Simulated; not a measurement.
Starting structure for Cu on the 1x1 (110) surface of zinc-blende GaAs (cut with top plane As + Ga), one in a 2x1 cell, started at the site 'top As'.

Host crystal: zinc-blende GaAs, with a band gap (PBE, scalar-relativistic without spin-orbit coupling).

```xyz
21
Lattice="8.1256 0.0000 0.0000 0.0000 5.7457 0.0000 0.0000 0.0000 27.5000" Properties=species:S:1:pos:R:3 pbc="T T T"
As     0.0000     4.3789     9.4555
As     4.0628     4.3789     9.4555
Ga     2.0314     3.1768    10.1415
Ga     6.0942     3.1768    10.1415
As     2.0314     1.3033    11.7237
As     6.0942     1.3033    11.7237
Ga     0.0000    -0.1442    11.6457
Ga     4.0628    -0.1442    11.6457
As     0.0000     4.2233    13.7501
As     4.0628     4.2233    13.7501
Ga     2.0314     2.7660    13.7499
Ga     6.0942     2.7660    13.7499
As     2.0314     1.3034    15.7762
As     6.0942     1.3034    15.7762
Ga     0.0000    -0.1441    15.8545
Ga     4.0628    -0.1441    15.8545
As     0.0000     4.3788    18.0446
As     4.0628     4.3788    18.0446
Ga     2.0314     3.1768    17.3585
Ga     6.0942     3.1768    17.3585
Cu     0.0000     4.3788    20.6246
```

All values below come from PBE (plane waves to 420 eV, PAW).

Slab: 21 atoms, 8.6 Å thick at the start under the adsorbate (thin: gaps and levels are the slab's own); k 3x4x1, smearing 0.01 eV, dipole-corrected; 8 atoms held, the rest relaxed; start symmetry kept, larger cells not searched; spin-polarised, no spin-orbit, no U, no dispersion correction. Held atoms (counted from 1): 1, 2, 3, 4, 5, 6, 7, 8.

### Question
Which atoms move most when this structure relaxes, how far, and what energy is gained?

### Answer
the energy falls by 1.34 eV; the adsorbate ended below the top plane of the host. The run ends with a moment of 0.3 μB a cell, a value that depends on the mesh. At the end it is bonded to 3 As + 3 Ga. In PBE this state lies 0.08 eV over the lowest of the starts that converged ('bridge As-Ga (span 5.0 Å)'). Moves over a fifth of the largest (Å, atoms counted from 1):

```json
[
 {"atom": "Cu21", "Δx": "0.00", "Δy": "2.86", "Δz": "-2.93"}
]
```

Path of the relaxation:

```tsv
step	E − E_final (eV)
1	1.345
5	1.052
8	0.964
12	0.815
15	0.591
19	0.176
22	0.016
26	0.000
```
